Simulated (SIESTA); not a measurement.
Short convergence ladders for a (110) slab of ZnS (cut from a parent of space group no. 216; 8 atoms in the cell)

```xyz
8
Lattice="5.4371 0.0000 0.0000 0.0000 3.8446 0.0000 0.0000 0.0000 19.7669" Properties=species:S:1:pos:R:3 pbc="T T T"
S      1.3593     0.9611     7.0000
S      4.0778     2.8834     8.9223
S      1.3593     0.9611    10.8446
S      4.0778     2.8834    12.7669
Zn     0.0000     0.9611     8.9223
Zn     2.7185     2.8834     7.0000
Zn     0.0000     0.9611    12.7669
Zn     2.7185     2.8834    10.8446
```

Base method: GGA PBE, numerical atomic orbitals DZP, PseudoDojo PBE standard norm-conserving potentials (rewritten from UPF to PSML) run with SIESTA.

Base settings: XC.functional = GGA; XC.authors = PBE; potentials = PseudoDojo PBE standard; PAO.BasisSize = DZP; PAO.EnergyShift = 0.01 Ry; MeshCutoff = 350 Ry; kgrid.MonkhorstPack = 2 3 1; OccupationFunction = FD; ElectronicTemperature = 232.09 K; MaxSCFIterations = 150.

Core times come from one kind of shared machine, to one figure; runs under 30 s give none.

**The vacuum**

The mesh stays at the base's, so the ladder's end is converged at best in this setting alone.

Only quantities that move along the ladder and can be compared are tabulated; forces are left out, as grid noise moves with the cell; the gap is left out on so coarse a mesh.

| vacuum between outermost atoms (Å) | free energy less the last step's (meV/atom) |
|---|---|
| 3.0 | -116.23 |
| 4.0 | -18.23 |
| 5.0 | -2.49 |
| 6.0 | -1.03 |
| 7.0 | -0.45 |
| 8.0 | -0.17 |
| 10.0 | -0.08 |
| 12.0 | -0.14 |
| 14.0 | 0.00 |
| 17.0 | -0.03 |
| 20.0 | -0.06 |
| 25.0 | -0.05 |
| 30.0 | 0.00 |

Smallest vacuum between outermost atoms (Å) that holds the free energy within 2 meV/atom of the last step, with all finer ones: 6.0; the step before is off by 2.5 meV/atom.

**The k-point mesh**

Only quantities that move along the ladder and can be compared are tabulated.

| kgrid.MonkhorstPack | free energy less the last step's (meV/atom) | largest difference of a force vector from the last step's (eV/Å) |
|---|---|---|
| 1 2 1 | 124.45 | 0.355 |
| 2 2 1 | 104.80 | 0.157 |
| 2 3 1 | 18.36 | 0.025 |
| 3 4 1 | 3.97 | 0.007 |
| 4 5 1 | 1.00 | 0.002 |
| 5 6 1 | 0.27 | 0.000 |
| 5 7 1 | 0.08 | 0.000 |
| 6 9 1 | 0.01 | 0.000 |
| 7 10 1 | 0.00 | 0.000 |
| 8 12 1 | 0.00 | 0.000 |
| 10 14 1 | 0.00 | 0.000 |
| 12 16 1 | 0.00 | 0.000 |

Coarsest kgrid.MonkhorstPack that holds the free energy within 5 meV/atom of the last step, with all finer ones: 3 4 1; the step before is off by 18 meV/atom.

Coarsest kgrid.MonkhorstPack that holds the forces within 0.005 eV/Å of the last step, with all finer ones: 4 5 1; the step before is off by 0.007 eV/Å.

**The cutoff of the real-space grid**

The mesh stays at the base's, so the ladder's end is converged at best in this setting alone.

Only quantities that move along the ladder and can be compared are tabulated; the gap is left out on so coarse a mesh.

```csv
MeshCutoff,free energy less the last step's (meV/atom),largest difference of a force vector from the last step's (eV/Å),core time / last (rough)
175 Ry (181 Ry used),-6.20,0.027,–
210 Ry (215 Ry used),-3.81,0.009,–
245 Ry (261 Ry used),-2.10,0.025,–
298 Ry (299 Ry used),-1.32,0.003,–
350 Ry (383 Ry used),-0.70,0.014,–
420 Ry (431 Ry used),-0.48,0.003,0.5
525 Ry (545 Ry used),-0.18,0.002,0.5
700 Ry (724 Ry used),0.00,0.000,1
```

Coarsest MeshCutoff that holds the free energy within 1 meV/atom of the last step, with all finer ones: 350 Ry (383 Ry used); the step before is off by 1.3 meV/atom.

Coarsest MeshCutoff that holds the forces within 0.01 eV/Å of the last step, with all finer ones: 420 Ry (431 Ry used); the step before is off by 0.014 eV/Å.

On the base run: the starting cell has typed, rounded lattice constants, without a prior relaxation at this level. The slab is cut from that crystal, and its faces are unrelaxed. Its lattice was rescaled by up to half a per cent. Spin polarisation is off, though cut faces can carry moments; a gap of a slab can lie between surface states. Values carry the incompleteness of an atom-centred basis. In the base run, forces exceed 1 eV/Å.

Left out of this page: 1 run of the series outside the window shown, repeating another row's setting, or not comparable.
